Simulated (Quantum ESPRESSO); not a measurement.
## Worked example: self-consistent single point of HfH2 (I4/mmm, 3 atoms in the cell) in Quantum ESPRESSO

Computed with PBEsol, PseudoDojo standard norm-conserving (PBESOL) pseudopotentials (plane waves; Quantum ESPRESSO).

This input was run:

```fortran
&CONTROL
    calculation = 'scf'
    prefix = 'HfH2'
    outdir = './out'
    pseudo_dir = './'
    tprnfor = .true.
    tstress = .true.
/
&SYSTEM
    ibrav = 0
    nat = 3
    ntyp = 2
    ecutwfc = 75
    occupations = 'smearing'
    smearing = 'gaussian'
    degauss = 0.0099958
/
&ELECTRONS
    conv_thr = 1e-10
    mixing_beta = 0.5
/
ATOMIC_SPECIES
Hf   178.4900  Hf.upf
H      1.0080  H.upf
CELL_PARAMETERS {bohr}
  -3.27055845     3.27055845     4.05308459
   3.27055845    -3.27055845     4.05308459
   3.27055845     3.27055845    -4.05308459
ATOMIC_POSITIONS {angstrom}
Hf    0.00000000    0.00000000    0.00000000
H     1.73070500    0.00000000    1.07240000
H     0.00000000    1.73070500    1.07240000
K_POINTS {automatic}
9 9 9  0 0 0
```

Log, with long lists cut:

```
     Message from routine setup:
     using ibrav=0 with symmetry is DISCOURAGED, use correct ibrav instead
     G-vector sticks info
     --------------------
     sticks:   dense  smooth     PW     G-vecs:    dense   smooth      PW
     Sum         887     887    275                15179    15179    2589

     bravais-lattice index     =            0
     lattice parameter (alat)  =       6.1498  a.u.
     unit-cell volume          =     173.4161 (a.u.)^3
     number of atoms/cell      =            3
     number of atomic types    =            2
     number of electrons       =        14.00
     number of Kohn-Sham states=           11
     kinetic-energy cutoff     =      75.0000  Ry
     charge density cutoff     =     300.0000  Ry
     scf convergence threshold =      1.0E-10
     mixing beta               =       0.5000
     number of iterations used =            8  plain     mixing
     Exchange-correlation= PBESOL
                           (   1   4  10   8   0   0   0)

     crystal axes: (cart. coord. in units of alat)
               a(1) = (  -0.531811   0.531811   0.659055 )
               a(2) = (   0.531811  -0.531811   0.659055 )
               a(3) = (   0.531811   0.531811  -0.659055 )

     reciprocal axes: (cart. coord. in units 2 pi/alat)
               b(1) = (  0.000000  0.940183  0.758662 )
               b(2) = (  0.940183  0.000000  0.758662 )
               b(3) = (  0.940183  0.940183  0.000000 )

     ./Hf.upf
     Pseudo is Norm-conserving + core correction, Zval = 12.0
     Using radial grid of 1656 points,  8 beta functions with:

     ./H.upf
     Pseudo is Norm-conserving, Zval =  1.0
     Using radial grid of 1180 points,  3 beta functions with:

     atomic species   valence    mass     pseudopotential
     Hf               12.00   178.49000     Hf( 1.00)
     H                 1.00     1.00800     H ( 1.00)

     16 Sym. Ops., with inversion, found

   Cartesian axes

     site n.     atom                  positions (alat units)
         1        Hf     tau(   1) = (   0.0000000   0.0000000   0.0000000  )
         2        H      tau(   2) = (   0.5318115   0.0000000   0.3295274  )
         3        H      tau(   3) = (   0.0000000   0.5318115   0.3295274  )

     number of k points=    75  Gaussian smearing, width (Ry)=  0.0100
                       cart. coord. in units 2pi/alat
        k(    1) = (   0.0000000   0.0000000   0.0000000), wk =   0.0027435
        k(    2) = (   0.1044648   0.1044648   0.0000000), wk =   0.0109739
        k(    3) = (   0.2089295   0.2089295   0.0000000), wk =   0.0109739
   [... 72 lines left out ...]

     Dense  grid:    15179 G-vectors     FFT dimensions: (  36,  36,  36)

     Initial potential from superposition of free atoms

     starting charge      13.9983, renormalised to      14.0000

     Self-consistent Calculation

     iteration #  1     ecut=    75.00 Ry     beta= 0.50
     Davidson diagonalization with overlap
     ethr =  1.00E-02,  avg # of iterations =  2.8

     Threshold (ethr) on eigenvalues was too large:
     Diagonalizing with lowered threshold

     Davidson diagonalization with overlap
     ethr =  7.44E-04,  avg # of iterations =  1.4

     total energy              =    -115.17768874 Ry
     estimated scf accuracy    <       0.10633041 Ry

     iteration #  2     ecut=    75.00 Ry     beta= 0.50
     Davidson diagonalization with overlap
     ethr =  7.60E-04,  avg # of iterations =  2.0

     total energy              =    -115.18426074 Ry
     estimated scf accuracy    <       0.00733055 Ry

     iteration #  3     ecut=    75.00 Ry     beta= 0.50
     Davidson diagonalization with overlap
     ethr =  5.24E-05,  avg # of iterations =  3.8

     total energy              =    -115.18572441 Ry
     estimated scf accuracy    <       0.00031113 Ry

   [... 4 blocks of this kind left out ...]

     iteration #  8     ecut=    75.00 Ry     beta= 0.50
     Davidson diagonalization with overlap
     ethr =  3.26E-11,  avg # of iterations =  3.8

     total energy              =    -115.18580691 Ry
     estimated scf accuracy    <          2.3E-09 Ry

     iteration #  9     ecut=    75.00 Ry     beta= 0.50
     Davidson diagonalization with overlap
     ethr =  1.63E-11,  avg # of iterations =  2.0

     End of self-consistent calculation

          k = 0.0000 0.0000 0.0000 (  1899 PWs)   bands (ev):

   -48.3201 -16.7747 -16.7747 -16.7134   2.6386  12.8802  13.5530  13.5530
    14.4311  15.8744  17.3407

          k = 0.1045 0.1045 0.0000 (  1907 PWs)   bands (ev):

   -48.3148 -16.8530 -16.7872 -16.7410   3.0713  10.9305  13.9283  14.6307
    15.3388  15.9716  17.1471

   [... 73 blocks of this kind left out ...]

     the Fermi energy is    14.0045 ev

!    total energy              =    -115.18580691 Ry
     estimated scf accuracy    <          2.0E-12 Ry
     smearing contrib. (-TS)   =      -0.00046429 Ry
     internal energy E=F+TS    =    -115.18534262 Ry

     The total energy is F=E-TS. E is the sum of the following terms:
     one-electron contribution =     -19.71601348 Ry
     hartree contribution      =      14.65910441 Ry
     xc contribution           =     -29.85035811 Ry
     ewald contribution        =     -80.27807544 Ry

     convergence has been achieved in   9 iterations

     Forces acting on atoms (cartesian axes, Ry/au):

     atom    1 type  1   force =     0.00000000    0.00000000    0.00000000
   [... zero for the other atoms too ...]

     Total force =     0.000000     Total SCF correction =     0.000000

          total   stress  (Ry/bohr**3)                   (kbar)     P=      -14.71
  -0.00009118   0.00000000  -0.00000000          -13.41        0.00       -0.00
   0.00000000  -0.00009118  -0.00000000            0.00      -13.41       -0.00
  -0.00000000  -0.00000000  -0.00011762           -0.00       -0.00      -17.30

   JOB DONE.
```

The run converged in 9 iterations.

The starting cell comes from a database of computed structures (which also holds hypothetical and non-ambient phases and stackings), without a prior relaxation at this level.
